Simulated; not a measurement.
Structure of amorphous Hf22O44 on bcc Mo (110) (periodic cell): The frame is taken from a snapshot of dynamics held at 1440 K (mean kinetic temperature of the stretch 1480 K), run with the CHGNet potential and a short-range wall. O atoms were pushed apart under 1.9 Å during the dynamics, to hinder bonds among them. The film was packed at a set density and make-up, and crystal atoms are held in the hot stages. The stretch lasted under a few ps.

```xyz
114
Lattice="9.4825 0.0000 0.0000 0.0000 8.9401 0.0000 0.0000 0.0000 19.7659" Properties=species:S:1:pos:R:3 pbc="T T T"
Mo     9.1911     0.0560     0.3183
Mo     1.5935     2.6136     0.0757
Mo     9.4236     4.3776    19.7498
Mo     1.4486     6.9869     0.5894
Mo     3.3399     8.7342     0.3270
Mo     4.8334     2.4275     0.2870
Mo     3.2827     4.5259     0.4619
Mo     4.7837     6.5500     0.2947
Mo     5.9565     8.6532     0.2688
Mo     7.9011     2.2036     0.4390
Mo     6.5783     4.7242     0.6357
Mo     7.9931     6.6700     0.1588
Mo     1.5804     0.0000     2.5350
Mo     0.0000     2.2350     2.5350
Mo     1.5804     4.4701     2.5350
Mo     0.0000     6.7051     2.5350
Mo     4.7412     0.0000     2.5350
Mo     3.1608     2.2350     2.5350
Mo     4.7412     4.4701     2.5350
Mo     3.1608     6.7051     2.5350
Mo     7.9020     0.0000     2.5350
Mo     6.3216     2.2350     2.5350
Mo     7.9020     4.4701     2.5350
Mo     6.3216     6.7051     2.5350
Mo     0.0000     0.0000     4.7701
Mo     1.5804     2.2350     4.7701
Mo     0.0000     4.4701     4.7701
Mo     1.5804     6.7051     4.7701
Mo     3.1608     0.0000     4.7701
Mo     4.7412     2.2350     4.7701
Mo     3.1608     4.4701     4.7701
Mo     4.7412     6.7051     4.7701
Mo     6.3216     0.0000     4.7701
Mo     7.9020     2.2350     4.7701
Mo     6.3216     4.4701     4.7701
Mo     7.9020     6.7051     4.7701
Mo     1.7950     0.1936     7.1782
Mo     0.0912     2.4206     6.9157
Mo     1.8399     4.7997     7.0527
Mo     0.0916     6.7996     6.6976
Mo     4.9504     8.8453     7.0373
Mo     3.4611     2.1332     6.9760
Mo     4.5505     4.6294     7.0727
Mo     3.4964     6.9170     6.9675
Mo     7.8519     0.0444     6.8961
Mo     5.9014     2.2320     7.0225
Mo     8.4049     4.3919     6.8457
Mo     6.6926     6.3071     6.9885
Hf     1.1665     2.2321    14.2238
Hf     6.6835     7.8621    10.0924
Hf     5.6329     3.6537    10.6802
Hf     0.6235     5.9731    15.1663
Hf     8.6284     5.5703    10.4980
Hf     5.6513     1.6171    16.6905
Hf     8.2704     1.8901     9.8341
Hf     2.2257     4.7848    12.1287
Hf     7.9964     8.4087    16.1231
Hf     7.7981     3.7159    13.0839
Hf     3.0720     7.0925     9.5640
Hf     8.4420     3.3825    16.8224
Hf     5.5274     0.6877    12.9719
Hf     2.4743     1.6619    10.8008
Hf     4.0815     7.2960    16.4485
Hf     1.5762     0.8483    17.0350
Hf     6.6039     5.6374    16.0695
Hf     5.2819     6.3550    12.9558
Hf     2.4877     8.0904    13.2461
Hf     2.8213     4.4315    17.5463
Hf     4.0355     3.4487    14.6448
Hf     8.6018     8.7409    12.6700
O      8.2809     7.1000    11.8691
O      5.9089     7.8750    11.9612
O      3.7102     0.8177    12.2967
O      7.7620     3.6756    11.0061
O      0.2040     2.1372    16.0043
O      1.1178     0.2308    12.1011
O      7.6193     6.4851     9.0035
O      1.5908     6.3230    13.4334
O      0.6371     2.4382    10.4309
O      9.4319     7.8480    14.5930
O      6.6886     3.3098    15.3952
O      5.5978     3.0016    12.5316
O      8.3350     6.5323    16.4396
O      3.5827     3.8686    10.8325
O      4.4239     7.7206    14.2490
O      4.5606     5.8551    17.9011
O      2.4556     2.8274    12.7876
O      8.0231     0.1272     9.0692
O      3.3964     6.8958    11.7218
O      2.0660     2.6304    17.8012
O      7.6738     1.5329    17.2047
O      6.8822     5.7310    13.7967
O      9.4702     4.5882    12.2510
O      0.0314     8.6524    17.2763
O      6.0021     7.6124    16.5804
O      1.2020     5.8413    10.2753
O      2.0036     3.8475    14.8613
O      4.7015     5.3073    15.2227
O      0.4236     4.6319    17.6996
O      3.4582     0.1741    17.0663
O      2.2704     0.1593     9.6569
O      7.4183     1.1308    11.6062
O      2.1821     6.2849    16.4681
O      4.8543     7.9380     9.3438
O      8.8637     2.0769    13.3979
O      3.7325     4.8308    13.1814
O      7.0243     8.7479    14.0752
O      5.1008     1.5977    14.7577
O      4.2837     3.3190    16.8925
O      5.9571     5.7012    11.0315
O      5.8310     1.9227     9.3291
O      9.0110     4.4290    14.8856
O      6.9038     4.7627    17.7385
O      2.0889     0.6738    14.9015
```

Method: PBE, scalar-relativistic without spin-orbit coupling (plane waves to 420 eV, PAW). Sampling: a 2×2×1 Γ-centred mesh; Fermi-Dirac width 0.1 eV; no spin polarisation.

Question: What static pressure (without the ions' kinetic part) does the frame have on this sampling and cutoff?

Answer: 1.24 GPa

Question: Which atoms bear the largest forces, and how large is the r.m.s. force component?

Answer: Mo11 (5.01 eV/Å along [-0.36, -0.50, -0.79]), Hf56 (4.95 eV/Å along [-0.75, 0.10, -0.66]), O106 (4.40 eV/Å along [0.92, 0.23, 0.31]), O71 (4.29 eV/Å along [0.04, -0.46, -0.88]), Hf53 (4.26 eV/Å along [0.88, -0.27, 0.40]), Hf70 (4.09 eV/Å along [0.30, 0.53, 0.79]), O97 (4.06 eV/Å along [0.52, 0.48, 0.71]), O109 (3.88 eV/Å along [0.47, -0.71, -0.53]). The r.m.s. component is 1.26 eV/Å.
